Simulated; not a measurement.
# A short convergence ladder for NaBr (I4mm, 2 atoms in the cell)

```xyz
2
Lattice="0.0000 2.9701 2.9701 2.9701 0.0000 2.9701 2.9701 2.9701 0.0000" Properties=species:S:1:pos:R:3 pbc="T T T"
Na     0.0000     0.0000     0.0500
Br     2.9701     2.9701     2.9701
```

Base method: PBE (plane waves, PAW).

Base settings: basis.ecutwfc = 420 eV; kpoints.mp_grid.grid = 7 7 7; hamiltonian.xc = pbe; hamiltonian.pseudopotentials = {kind: paw} (the program's default PAW files); scf.occupations.method = fermi_dirac; scf.occupations.width = 0.02 eV.

**The width of Fermi-Dirac smearing**

The mesh stays at the base's, so the ladder's end is converged at best in this setting alone.

Only quantities that move along the ladder and can be compared are tabulated.

```csv
scf.occupations.width,free energy less the last step's (meV/atom),pressure (GPa),gap on the mesh (eV)
1 eV,-99.72,2.23,4.246
0.5 eV,-1.92,1.11,4.206
0.2 eV,0.00,1.06,4.205
0.1 eV,0.00,1.06,4.205
```

Widest scf.occupations.width that holds the free energy within 5 meV/atom of the last step, with all finer ones: 0.5 eV; the step before is off by 100 meV/atom.

Widest scf.occupations.width that holds the pressure within 1 GPa of the last step, with all finer ones: 0.5 eV; the step before is off by 1.2 GPa.

Widest scf.occupations.width that holds the gap on the mesh within 0.02 eV of the last step, with all finer ones: 0.5 eV; the step before is off by 0.041 eV.

On the base run: the starting cell has typed, rounded lattice constants, without a prior relaxation at this level. Its lattice was rescaled by up to half a per cent. One atom was moved a little off its site on purpose. The program's pressure includes its estimate of the finite-basis (Pulay) stress.

Keys are those of the program.
